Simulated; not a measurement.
Structures of equal composition on the (111) surface of silicon (Si plane on top): (√3x√3)R30° In adatom at H3; (√3x√3)R30° In adatom at T4. The slabs share one bottom face, and each structure is named by its start. These are constructed structures in small cells; real faces may alloy, dewet or reconstruct in larger ones, and not all known structures of the face are among them. Slabs of about 13 Å with all that they carry, Fermi-Dirac smearing of 0.025 eV. Bottom of the slabs: F caps. Relaxed from the named starts with such symmetry as they have, on meshes of like density; energies extrapolated to zero smearing; no spin-orbit coupling, no U. Spin-polarised runs, if any, are marked in brackets, and their order is one that fits the cell; the others ran without spin. Where a second, spin-polarised start was run, the lower counts.

Calculation: PBE (plane waves to 420 eV, PAW).

Question: Order them by energy per 1x1 cell (lowest first) at the level PBE.

Answer: (√3x√3)R30° In adatom at T4 (0.000 eV), (√3x√3)R30° In adatom at H3 (0.044 eV)
